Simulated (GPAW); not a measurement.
GPAW run on MnF3 (C2/m, 8 atoms in the cell): self-consistent single point.

Level of theory: PBEsol, GPAW PAW datasets PBEsol (made by gpaw-setup) (plane waves; GPAW 25.7.0).

```
MnF3
1.0
    2.79369    -4.43534     0.00000
    2.79369     4.43534     0.00000
   -0.06933     0.00000     4.77120
Mn F
2 6
Direct
  0.66986   0.33014   0.50000
  0.33014   0.66986   0.50000
  0.97748   0.35044   0.71555
  0.02252   0.64956   0.28445
  0.64956   0.02252   0.28445
  0.35044   0.97748   0.71555
  0.62033   0.62033   0.71819
  0.37967   0.37967   0.28181
```
Moments meant for the start (each program seeds them in its own way; μB, in the order of the atoms Mn Mn F F F F F F): 4.0 4.0 0.0 0.0 0.0 0.0 0.0 0.0.

Reference input (self-consistent single point, DFT PBEsol, plane waves, GPAW PAW datasets PBEsol (made by gpaw-setup)): spinpol = true; mode = pw; ecut = 900 eV; xc = PBEsol; kpts = 3 3 3; mesh shift (steps) = 0 0 0; occupations.name = methfessel-paxton; occupations.width = 0.02 eV; occupations.order = 0; nbands = -6; convergence.density = 1e-05 e/electron; convergence.energy = 1e-05 eV/electron. This run's input differs from it in these lines:

```diff
@@ -21,3 +21,3 @@
 calc = GPAW(spinpol=True,
-            mode={'name': 'pw', 'ecut': 900},
+            mode={'name': 'pw', 'ecut': 450},
             xc='PBEsol',
```

The program printed (abridged):

```
     iter     time        total  log10-change:  magmom
                         energy   eigst   dens
iter:   1 --:--:--   -50.245702   +0.03           +8.0022
iter:   2 --:--:--   -49.760232   -1.03  -1.26    +8.0007
iter:   3 --:--:--   -48.049096   -0.57  -1.30    +8.0000
iter:   4 --:--:--   -47.949825   -2.17  -1.59    +8.0001
iter:   5 --:--:--   -48.209685   -1.53  -1.60    +8.0001
   [... 2 lines left out ...]
iter:   8 --:--:--   -47.907276   -3.68  -2.78    +8.0000
iter:   9 --:--:--   -47.908952   -4.12  -2.97    +8.0000
iter:  10 --:--:--   -47.908014   -4.01  -3.05    +8.0000
iter:  11 --:--:--   -47.907986   -5.08  -3.45    +8.0000
iter:  12 --:--:--   -47.908007c  -5.52  -3.51    +8.0000
iter:  13 --:--:--   -47.908022c  -5.30  -3.59    +8.0000
iter:  14 --:--:--   -47.908002c  -5.31  -3.86    +8.0000
iter:  15 --:--:--   -47.908023c  -5.49  -3.95    +8.0000
iter:  16 --:--:--   -47.908002c  -5.85  -3.88    +8.0000
iter:  17 --:--:--   -47.908001c  -7.04  -4.65    +8.0000
iter:  18 --:--:--   -47.908001c  -8.26c -4.82    +8.0000
iter:  19 --:--:--   -47.908001c  -7.58c -4.86    +8.0000
iter:  20 --:--:--   -47.908001c  -8.01c -5.01c   +8.0000
Converged after 20 iterations.

Dipole moment: (-0.000000, -0.000000, 0.000000) |e|*Ang

Total magnetic moment: (0.000000, 0.000000, 8.000000)
Local magnetic moments:
   0 Mn ( 0.000000,  0.000000,  3.633063)
   1 Mn ( 0.000000,  0.000000,  3.633063)
   2 F  ( 0.000000,  0.000000,  0.071397)
   3 F  ( 0.000000,  0.000000,  0.071397)
   4 F  ( 0.000000,  0.000000,  0.071397)
   5 F  ( 0.000000,  0.000000,  0.071397)
   6 F  ( 0.000000,  0.000000,  0.024233)
   7 F  ( 0.000000,  0.000000,  0.024233)

Energy contributions relative to reference atoms: (reference = -79202.704228)

Kinetic:        +29.889766
Potential:      -31.819444
External:        +0.000000
XC:             -47.492219
Entropy (-ST):   -0.000000
Local:           +1.513896
SIC:             +0.000000
--------------------------
Free energy:    -47.908001
   [... lines left out ...]
Fermi level: 0.54196
Gap: 0.308 eV
Direct gap: 0.340 eV
   [... lines left out ...]
  2 F    -0.23438    0.41875   -0.36245
  3 F     0.23438   -0.41875    0.36245
  4 F     0.23438    0.41875    0.36245
  5 F    -0.23438   -0.41875   -0.36245
  6 F    -0.19421    0.00000   -0.31968
  7 F     0.19421    0.00000    0.31968

Stress tensor:
     0.145503    -0.000000     0.009675
    -0.000000     0.159400    -0.000000
     0.009675    -0.000000     0.144190
Stress (GPa, Voigt): [23.3122 25.5388 23.1017 -0.      1.5501 -0.    ]
```

The run converged in 20 iterations. GPAW prints stress with tension positive. The stress is far from converged at 450 eV: its xx component is 23.3 GPa here and 4.2 GPa at 900 eV, so most of it comes from the small plane-wave basis, not from the crystal. Against the reference run the free energy rises by 310 meV/atom, the largest force goes from 0.614 to 0.601 eV/Å, the gap on the mesh moves little (0.314 to 0.308 eV) and the size of the net moment stays at 1.00 μB/atom.

The starting cell comes from a database of computed structures (which also holds hypothetical and non-ambient phases and stackings), without a prior relaxation at this level. The magnetic order is the one reached from the typed start; others were not searched systematically.

Cost on one core of a shared machine: roughly 60 s.
